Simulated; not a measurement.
Consider SnS (space group Cmcm, No. 63; a = 4.055 Å, b = 11.347 Å, c = 4.060 Å; a molecular crystal).

Method: PBE-D3(BJ), PAW, 420 eV (no spin-orbit coupling), earlier PAW set.

One change was made to it. Results:

```
quantity                             base       after
-----------------------------  ----------  ----------
density                        5.36 g/cm³  6.03 g/cm³
band gap                          0.18 eV        zero
shortest interatomic distance     2.599 Å     2.575 Å
```

Task: Name the change that was made.
A. pressure 75 GPa
B. pressure −2 GPa
C. pressure 3 GPa
D. pressure 7 GPa

Result: D, pressure 7 GPa. For comparison, the density in the other runs: pressure 3 GPa gives 5.69 g/cm³; pressure −2 GPa gives 5.03 g/cm³; pressure 75 GPa gives 8.90 g/cm³.

The mesh was chosen for an insulator and is coarse for the gapless case. From pressure 75 GPa on, the axis ratios lie over 15 % from the base's, so the cell there is far from its starting form. Load acts through the strain it causes; cell and atoms are relaxed under it. No phonon test of stability was made. Competing high-pressure phases were not computed. All final runs are without spin polarisation. The program warned that a D3 coordination switch lies within reach, so dispersion energies are less smooth here. A zero or small gap of SnS can be the functional's error rather than a property of the material.
